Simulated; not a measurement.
## ZrN (Fm-3m): band-structure transport figures

Input:

```
ZrN
1.0
    0.00000     2.27613     2.27613
    2.27613     0.00000     2.27613
    2.27613     2.27613     0.00000
Zr N
1 1
Direct
  0.50000   0.50000   0.50000
  0.00000   0.00000   0.00000
```

Method: r2SCAN, rigid bands (plane waves, PAW, scalar-relativistic). Condition of this run: functional r2SCAN on the same cell. Cell: cell and atoms relaxed with PBEsol.

| Item | Result |
|---|---|
| density of states at the Fermi level | 0.631 states/(eV·cell), both spins |
| bare Sommerfeld coefficient | 0.74 mJ/(mol of atoms·K²) |
| Drude plasma energy | 9.1 eV |
| root-mean-square Fermi velocity | 1.1e6 m/s |
| resistivity times τ | 6.0 ×10⁻²² Ω·m·s |

A metal at this level (no band gap); rigid bands, thermally averaged at 300 K, both spins. Spin-orbit coupling is left out. τ is one relaxation time for all states.
